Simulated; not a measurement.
This concerns the energy of rock-salt NiO with ferromagnetic order (A) over that with antiferromagnetic order (B). The value is E(A) − E(B), in meV per atom.

A: NiO (rock salt, Fm-3m), 2 atoms in the cell; metallic (partly filled levels) with PBE; spin state with PBE: net moment 1.8 μB a cell, k-point mesh 14×14×14 on the run's own vectors.
```
NiO
1.0
    0.00000     2.10790     2.10790
    2.10790     0.00000     2.10790
    2.10790     2.10790     0.00000
Ni O
1 1
Cartesian
  0.00000   0.00000   0.00000
  2.10790   2.10790   2.10790
```

B: NiO (distorted rock salt, R-3m), 4 atoms in the cell; spin state with PBE: moments up on 1 and down on 1 atoms, net moment 0.0 μB a cell, k-point mesh 14×14×14 on the run's own vectors.
```xyz
4
Lattice="-1.4854 2.5729 0.0000 -2.9709 0.0000 0.0000 -1.4854 0.8576 4.8195" Properties=species:S:1:pos:R:3 pbc="T T T"
Ni    -2.9709     3.4305     4.8195
O     -1.4854     0.8576     1.2049
Ni    -2.9709     1.7152     2.4097
O     -4.4563     2.5729     3.6146
```
Directions of the spins with PBE, in the order of the atoms (0 for none): + 0 - 0.

Computed with an electronic-structure code (plane waves, PAW), the program's default PAW set, cutoff 420 eV, 500 eV for r2SCAN. The structures are at rest with PBE; other levels are single points on them. HSE06 runs on coarser k-point meshes, mended by the PBE difference between the two meshes. Neutral cells; Fermi-Dirac smearing of at most 0.05 eV in the solids, energies taken to zero width. The lattices are those relaxed with PBE, so at other levels the solids can be strained, which adds to the spread. A dispersion term (D3(BJ), or D4 for r2SCAN) was computed beside these levels and is taken off wherever the name lacks it. Static lattices, no vibrational contributions. No Hubbard U is applied. No search over spin orders was made beyond those shown. The state moves with the level: A is free of partly filled levels with r2SCAN but metallic or partly filled with PBE; A has a net moment of 2.0 μB with r2SCAN and 1.8 μB with PBE. The state moves with the level: A is free of partly filled levels with HSE06 but metallic or partly filled with PBE; A has a net moment of 2.0 μB with HSE06 and 1.8 μB with PBE. Where moments are parallel, another order may lie lower. No phonons were computed, so the higher form may be unstable once its symmetry is let go. B's slight distortion from cubic goes with its antiferromagnetic order, so the difference is essentially that between two spin orders of one phase, not between two polymorphs.

Question: Give the value at the level HSE06.

Answer: 56 meV/atom for A less B, so the antiferromagnetic order (B) lies lower.

Question: How does the value move with the functional?

Answer: 
```tsv
Method	value (meV/atom)	less HSE06
r2SCAN	84	28
```

HSE06 (56) and r2SCAN (84) differ by 28 meV/atom. PBE, where A is metallic, is not compared here, so this is not the full spread among functionals.

The program is a first-principles code.
